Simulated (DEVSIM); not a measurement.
System: abrupt In0.49Ga0.51P n-p junction, at 400 K.

| layer (left to right) | material | thickness (μm) | Nd (cm⁻³) | Na (cm⁻³) | τn (s) | τp (s) |
|---|---|---|---|---|---|---|
| 1 | In0.49Ga0.51P | 3.10 | 8.6e15 | - | 3.3e-8 | 3.3e-8 |
| 2 | In0.49Ga0.51P | 33.0 | - | 1.3e17 | 3.3e-8 | 3.3e-8 |

Left contact: ohmic. Right contact: ohmic. Voltage is applied to the left contact. Recombination: SRH at mid-gap, radiative. Mobility is constant in doping.

This is a model device: material constants are rounded textbook-type values typed into the input, and sizes, dopings and lifetimes were drawn at random. Values at 300 K; Nc and Nv go as T^1.5, mobilities as T to minus their exponent, the gap by Varshni's rule with the affinity fixed.

| parameter | In0.49Ga0.51P |
|---|---|
| gap (eV) | 1.89 |
| affinity (eV) | 4 |
| permittivity | 11.8 |
| Nc (cm⁻³) | 9e17 |
| Nv (cm⁻³) | 1.3e19 |
| μn (cm²/Vs) | 1500 |
| μp (cm²/Vs) | 80 |
| T exponent of μn | 1.66 |
| T exponent of μp | 2 |
| B (cm³/s) | 1e-10 |
| Varshni α (eV/K) | 0.0005 |
| Varshni β (K) | 250 |

Model (solved in DEVSIM): 1D drift-diffusion, Boltzmann statistics, complete ionisation; no tunnelling, impact ionisation, image-force lowering or self-heating.

**Question.** Tabulate band edges, carrier densities and field at zero bias.

**Answer.** Energies count from the Fermi level of the right contact; mesh points crowd at the junctions.

| x (μm) | Ec (eV) | Ev (eV) | n (cm⁻³) | p (cm⁻³) | field (V/cm) |
|---|---|---|---|---|---|
| 0.000 | 0.175 | -1.674 | 8.6e15 | < 1e2 | ≈ 0 |
| 0.03707 | 0.175 | -1.674 | 8.6e15 | < 1e2 | ≈ 0 |
| 0.1305 | 0.175 | -1.674 | 8.6e15 | < 1e2 | ≈ 0 |
| 0.3657 | 0.175 | -1.674 | 8.6e15 | < 1e2 | ≈ 0 |
| 1.331 | 0.175 | -1.674 | 8.6e15 | < 1e2 | ≈ 0 |
| 2.391 | 0.175 | -1.673 | 8.6e15 | < 1e2 | 31 |
| 2.833 | 0.434 | -1.414 | 4.7e12 | < 1e2 | 24000 |
| 3.041 | 1.223 | -0.626 | 540 | 2.6e11 | 52000 |
| 3.091 | 1.502 | -0.347 | < 1e2 | 8.4e14 | 58000 |
| 3.120 | 1.637 | -0.212 | < 1e2 | 4.3e16 | 25000 |
| 3.189 | 1.675 | -0.174 | < 1e2 | 1.3e17 | 190 |
| 3.476 | 1.675 | -0.174 | < 1e2 | 1.3e17 | ≈ 0 |
| 4.098 | 1.675 | -0.174 | < 1e2 | 1.3e17 | ≈ 0 |
| 5.686 | 1.675 | -0.174 | < 1e2 | 1.3e17 | ≈ 0 |
| 11.94 | 1.675 | -0.174 | < 1e2 | 1.3e17 | ≈ 0 |
| 23.70 | 1.675 | -0.174 | < 1e2 | 1.3e17 | ≈ 0 |
| 31.26 | 1.675 | -0.174 | < 1e2 | 1.3e17 | ≈ 0 |
| 34.22 | 1.675 | -0.174 | < 1e2 | 1.3e17 | ≈ 0 |
| 35.59 | 1.675 | -0.174 | < 1e2 | 1.3e17 | ≈ 0 |
| 35.91 | 1.675 | -0.174 | < 1e2 | 1.3e17 | ≈ 0 |
| 36.04 | 1.675 | -0.174 | < 1e2 | 1.3e17 | ≈ 0 |
| 36.10 | 1.675 | -0.174 | < 1e2 | 1.3e17 | ≈ 0 |
